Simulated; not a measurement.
Start of a relaxation of (Hf,Zr)SiO4 alloy cell Hf3ZrO16Si4 (zircon start), prepared with a machine-learned potential:

```xyz
24
Lattice="0.0000 0.0000 -6.0291 0.0000 6.6389 0.0000 6.6389 0.0000 0.0000" Properties=species:S:1:pos:R:3 pbc="T T T"
Hf     0.0000     0.0000     0.0049
Hf     3.3194     3.3194    -3.0195
Zr     0.0000     3.3194    -4.5218
Hf     3.3194     0.0000    -1.5073
Si     3.3194     0.0000    -4.5218
Si     0.0000     3.3194    -1.5073
Si     0.0000     0.0000    -3.0018
Si     3.3194     3.3194    -0.0127
O      3.3194     2.0939    -1.0996
O      0.0000     5.4275    -4.1072
O      4.5418     0.0000    -5.6161
O      1.2322     3.3194    -2.5883
O      6.6389     1.2113    -4.1072
O      3.3194     4.5449    -1.0996
O      2.0971     0.0000    -5.6161
O      5.4067     3.3194    -2.5883
O      3.3194     1.2223    -3.4276
O      0.0000     4.5516    -0.4263
O      1.2255     0.0000    -1.9150
O      4.5308     3.3194    -4.9364
O      3.3194     5.4165    -3.4276
O      0.0000     2.0873    -0.4263
O      2.1081     3.3194    -4.9364
O      5.4134     0.0000    -1.9150
```

All values below come from r2SCAN (plane waves to 500 eV, PAW). Scalar-relativistic, without spin–orbit coupling. Its k-point mesh 4×4×4, Fermi–Dirac width 0.01 eV.

Held fixed: nothing of the cell; free forces relaxed under 0.03 eV/Å.

Task: What does it relax into, and how much energy is released?

Result: The energy falls by 0.127 eV, and the end has space group P-4m2, which the start had and the run cannot lower.

```xyz
24
Lattice="0.0000 0.0000 -5.9784 0.0000 6.5904 0.0000 6.5904 0.0000 0.0000" Properties=species:S:1:pos:R:3 pbc="T T T"
Hf     0.0000     0.0000     0.0030
Hf     3.2952     3.2952    -2.9922
Zr     0.0000     3.2952    -4.4838
Hf     3.2952     0.0000    -1.4946
Si     3.2952     0.0000    -4.4838
Si     0.0000     3.2952    -1.4946
Si     0.0000     0.0000    -2.9840
Si     3.2952     3.2952    -0.0052
O      3.2952     2.0781    -1.0787
O      0.0000     5.3806    -4.0658
O      4.5112     0.0000    -5.5605
O      1.2202     3.2952    -2.5647
O      6.5904     1.2098    -4.0658
O      3.2952     4.5122    -1.0787
O      2.0792     0.0000    -5.5605
O      5.3702     3.2952    -2.5647
O      3.2952     1.2160    -3.4070
O      0.0000     4.5154    -0.4245
O      1.2171     0.0000    -1.9105
O      4.5050     3.2952    -4.9018
O      3.2952     5.3744    -3.4070
O      0.0000     2.0750    -0.4245
O      2.0854     3.2952    -4.9018
O      5.3733     0.0000    -1.9105
```
